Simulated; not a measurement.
Base system: HgS in the zinc blende structure (space group F-43m, No. 216).

```yaml
crystal:
  lattice:
    - [0.00000, 2.99589, 2.99589]
    - [2.99589, 0.00000, 2.99589]
    - [2.99589, 2.99589, 0.00000]
  atoms:
    - { symbol: S, position: [0.25000, 0.25000, 0.25000] }
    - { symbol: Hg, position: [0.00000, 0.00000, 0.00000] }
```

Cartesian axes are those of the cell as printed.

Computed with Kohn–Sham DFT with the PBE functional, run with PAW and 420 eV plane waves, without spin-orbit coupling.

Before the change:

The shortest interatomic distance is 2.595 Å.

Perturbation: the symmetric strain tensor [0.0062 -0.0063 -0.0031; -0.0063 -0.0021 0.0047; -0.0031 0.0047 0.0007]; the atoms relax in the strained cell.

### Question
Estimate the effect on the shortest interatomic distance and energy relative to the base.

### Answer
The shortest interatomic distance increases by 0.0036 Å to 2.598 Å; the energy rises by 0.7 meV/atom.

No phonon test of stability was made. All final runs are without spin polarisation.
